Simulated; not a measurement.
# Response to strain in PbTiO3

Base system: PbTiO₃ in the cubic perovskite structure (space group Pm-3m, No. 221; a = 3.9664 Å). Axes: x, y, z lie along the cube axes.

Strains are applied to the cell and any free atomic positions relax; under biaxial strain the out-of-plane vector relaxes too.

Method: PBE, PAW, 420 eV (no SOC).

Candidates:
(a) biaxial strain +3.93 %, plane normal [111], relaxed out of plane
(b) uniaxial strain ε_xx = +2.62 %
(c) tensor shear ε_xz = +2.49 %

Base values:

The band gap is 1.66 eV.

**Question.** Order them by band gap, highest first.

**Answer.** (b) uniaxial strain ε_xx = +2.62 % (1.62 eV), (a) biaxial strain +3.93 %, plane normal [111], relaxed out of plane (1.60 eV), (c) tensor shear ε_xz = +2.49 % (1.55 eV)

With Pb present, leaving out spin-orbit coupling can change the band edges. No phonon test of stability was made. The final runs are not spin-polarised. Many cubic perovskites are stable only at high temperature; tilts and polar distortions were not tested. This is not the structure that PbTiO3 has at room temperature and ambient pressure.
